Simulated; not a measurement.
## Worked sum: formation energy of the neutral V_B + V_N in BN (zinc blende, F-43m)

Subject: the formation energy of the neutral V_B + V_N in BN (zinc blende, F-43m). Reaction: 31 BN (zinc blende) → cell A.

A: a supercell of 64 sites of BN (zinc blende, F-43m) with one empty N site amid 3 B and the empty B site; one empty B site amid 3 N and the empty N site; the closest two of these centres are 1.6 Å apart; spin state with PBE: run without spin.

The program with PAW potentials; structures come from PBE relaxations, nuclei static, no net charge. The program runs with its default PAW set. Other levels take these structures. The lattices are those relaxed with PBE, so at other levels the solids can be strained. Larger cells are relaxed from a start prepared with the learned potential CHGNet, on a coarser mesh till forces fall under 0.03 eV/Å, which some starts already meet. A dispersion term (D3(BJ), or D4 for r2SCAN) was computed beside these levels and is taken off wherever the name lacks it. Mesh and cell size may move defect energies by 0.1 eV or more. Cell A has symmetry R3m within 0.02 Å and got no random move, so less symmetric positions, which may lie lower, weren't tried.

Total energies of the cells in eV, at zero smearing width. They compare only within one column; the weights balance every element.

```
cell              atoms  weight        r2SCAN
----------------  -----  ------  ------------
A: BN:V_B + V_N      62      +1  -16856.25168
BN (zinc blende)     64  −31/32  -17408.14224
```

r2SCAN: (-16856.25168) − 31/32 × (-17408.14224) = 7.886 eV.
